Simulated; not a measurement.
**SnSe2: uniaxial strain ε_xx = −2.50 %**

Consider SnSe2 in the CdI2 type structure (space group P-3m1, No. 164; a = 3.794 Å, c = 5.744 Å; layered, stacked along the Cartesian z axis; cell relaxed at the level below, which makes c clearly shorter than in the real crystal). Axes: x lies along a and z along c of the hexagonal cell.

Now apply this change: the cell is compressed by 2.50 % along x with no lateral relaxation, atoms relaxed at fixed cell.

Calculations: PBEsol-D3(BJ) (plane waves to 420 eV, PAW, spin-orbit coupling left out). k-mesh 10×10×6 (Γ-centred); smearing 0.05 eV (Fermi–Dirac).

```csv
quantity,base,changed,shift
volume per atom,23.86 Å³,23.27 Å³,-0.597 Å³
shortest interatomic distance,2.704 Å,2.681 Å,-0.0225 Å
energy relative to the base (free energy F),0 meV/atom,+5.5 meV/atom,+5.5 meV/atom
"pressure (mean of the normal stresses, compression positive)",0.0 GPa,1.6 GPa,+1.6 GPa
band gap,zero,zero,–
"stress (xx, yy, zz, yz, xz, xy; compression positive) (rough)",–,"(3.1, 0.9, 0.8, -0.2, 0.0, 0.0) GPa",–
```

The mesh was chosen for an insulator and is coarse for the gapless case. Without a gap, meshes like the base's 10×10×6 leave anisotropic stresses uncertain by several tenths of a GPa, and small strain energies with them. No phonon test of stability was made. The final runs are not spin-polarised. Gaps under 0.05 eV, about the width of the smearing, are given as zero. Real SnSe2 is a semiconductor with a clear gap; the zero gap here is a miss of this level of theory, not a property of the material.

The program is a first-principles code.
